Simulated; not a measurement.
zinc blende AlP; conventional cell a = b = c = 5.4713 Å, α = β = γ = 90.00°.

Dynamical quadrupoles are not included in the interpolation of the phonons between the solved wave vectors. Unless called populations, κ holds the coherence term between modes besides the Boltzmann populations.

Q: Estimate the lattice thermal conductivity at 300 K from the linearised phonon Boltzmann equation (three-phonon plus isotope scattering), DFT at the PBEsol level (third-order constants from a 54-atom supercell out to 5.0 Å, harmonic mesh 6×6×6, k mesh 6×6×6, scattering mesh 17×17×17).

A: κ = 84 W/(m K). The result is for a perfect infinite crystal and omits four-phonon processes.

Computed at 300 K against measurement: lattice thermal conductivity 84.4 computed, 90 measured W/(m K) (-6 %; Cormac Toher, Corey Oses, Jose J. Plata et al., Physical Review Materials (2017), arXiv:1611.05714).  

The PAW data sets were generated under PBE and serve the other functionals too.
